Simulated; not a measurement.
Input and output of a self-consistent single point for SnAu (P6_3/mmc, 4 atoms in the cell) (unnamed code).

Method of the run: LDA (PW92) with spin-orbit coupling, PAW files made with PBE (plane waves; the unnamed code).

```
CELL_PARAMETERS angstrom
      4.35623     0.00000     0.00000
     -2.17812     3.77261     0.00000
      0.00000     0.00000     5.58785
ATOMIC_POSITIONS crystal
  Sn 0.66667 0.33333 0.75000
  Sn 0.33333 0.66667 0.25000
  Au 0.00000 0.00000 0.50000
  Au 0.00000 0.00000 0.00000
```

Reference input (self-consistent single point, DFT, LDA (PW92), plane waves, PAW files made with PBE): kpoints.mp_grid.grid = 9 9 6; hamiltonian.xc = lda; hamiltonian.pseudopotentials = {kind: paw} (an earlier, softer set of the program's PAW files); scf.occupations.method = fermi_dirac; scf.occupations.width = 0.1 eV. This run's input differs from it in these lines:

Unnamed-code input:
```diff
@@ -15,3 +15,6 @@
   xc: lda
-  pseudopotentials: { paw: { folder: ./paw }, kind: paw }
+  pseudopotentials: { paw: { folder: ./paw }, kind: paw_fr }
+magnetization:
+  noncollinear: true
+  spin_orbit: true
 scf:
```

The program printed (abridged):

```
SCF iter   1: F=—  HF=-37575.143095 eV  |F-HF|=—  |Δ(HF+E_count)|=         —  Δρ=1.40e-1  dr2=2.94e1  dr2_m=0.00e0 (ungated)  ethr=3.10e-3  |M|=0.00e0 ∫|m|=0.00e0 μB  |m|>n=0.0e0 m-floor=0.0e0 τ_xc=0.0e0  β_m=0.30  ⟨swp⟩=7.2  Hψ=9017  notcnv=0  defer=62
all-band conjugate gradients solve this SCF's bands
preconditioner: auto → Kerker (q_TF=auto, 2.582 Å⁻¹)
spin=Noncollinear: Kerker preconditioning applied to the charge; magnetization (m_x, m_y, m_z) channels mix plain (no charge-response kernel on spin).
   [... lines left out ...]
SCF iter   9: F=—  HF=-37569.053737 eV  |F-HF|=—  |Δ(HF+E_count)|=   1.14e-7  Δρ=9.03e-6  dr2=1.72e-7  dr2_m=0.00e0 (ungated)  ethr=1.52e-10  |M|=0.00e0 ∫|m|=0.00e0 μB  |m|>n=0.0e0 m-floor=0.0e0 τ_xc=0.0e0  β_m=0.99  ⟨swp⟩=12.4  Hψ=8587  notcnv=0
SCF iter  10: F=-37569.053737 eV  HF=-37569.053737 eV  |F-HF|=5.12e-9  |Δ(HF+E_count)|=   1.71e-8  Δρ=2.50e-6  dr2=9.07e-9  dr2_m=0.00e0 (ungated)  ethr=1.52e-10  |M|=0.00e0 ∫|m|=0.00e0 μB  |m|>n=0.0e0 m-floor=0.0e0 τ_xc=0.0e0  ⟨swp⟩=4.0  Hψ=5444  notcnv=0
SCF 1 converged in 10 iterations: F = -37569.053737 eV  dr2 = 9.07e-9
Magnetization: |M| = 0.0000 μB,  M = (+0.0000, +0.0000, +0.0000) μB
Absolute magnetization: 0.0000 μB (∫|m|)
  site 0: m = (+0.0000, +0.0000, +0.0000) μB, |m| = 0.0000 μB  (R = 1.19 Å)
  site 1: m = (+0.0000, +0.0000, +0.0000) μB, |m| = 0.0000 μB  (R = 1.19 Å)
  site 2: m = (+0.0000, +0.0000, +0.0000) μB, |m| = 0.0000 μB  (R = 1.15 Å)
  site 3: m = (+0.0000, +0.0000, +0.0000) μB, |m| = 0.0000 μB  (R = 1.15 Å)
Free energy (F): -37569.053737 eV
Internal energy: -37569.013426 eV  (E = F + TS)
E sigma→0 (E₀):  -37569.033582 eV
Entropy (-TS):   -0.040311 eV (-10.078 meV/atom)
Fermi energy:    13.667880 eV
--- Forces (eV/Å), atoms counted from 1 ---
  atom   1  Sn     0.00000000     0.00000000     0.00000000
   [... zero for the other atoms too ...]
--- Stress (GPa, compression-positive) ---
       -4.385830      -0.000000       0.000000
        0.000000      -4.385830      -0.000000
        0.000000       0.000000      -5.530560
  P = ⅓ Tr σ = -4.7674 GPa (-47.674 kbar)
  The stress holds the Pulay correction. Without it, at fixed plane waves, as pw.x and ABINIT print it: P = -4.8939 GPa
```

The run converged in 10 iterations. Against the reference run the pressure goes from -4.01 to -4.77 GPa.

The starting cell comes from a database of computed structures (which also holds hypothetical and non-ambient phases and stackings), without a prior relaxation at this level. Its lattice was rescaled by a random factor within 2.5 % of one. With a pressure of about -5 GPa the cell is away from its equilibrium volume at this level. The unnamed code's pressure includes its estimate of the finite-basis (Pulay) stress.

Cost on one core of a shared machine: roughly 50 s.
